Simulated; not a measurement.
Base system: Al₂CdS₄ (space group I-4, No. 82; a = 5.521 Å, c = 10.154 Å). Axes: x, y, z lie along a, b, c of the conventional cell.

Level of theory: PBEsol (PAW, scalar-relativistic without spin-orbit coupling).

It is then changed as follows: the cell is stretched by 0.75 % along x with no lateral relaxation, atoms relaxed at fixed cell.

**Question.** Predict the stress tensor and what it implies for the stiffness.

**Answer.** Stress of the strained cell less that of the base (GPa, compression positive):
```
  -0.44   -0.01    0.00
  -0.01   -0.19    0.00
   0.00    0.00   -0.25
```

Then −Δσ_ii/ε with ε = 0.0075 gives relaxed-ion elastic constants: C11 ≈ 59 GPa.

Whether these cells are dynamically stable was not tested.
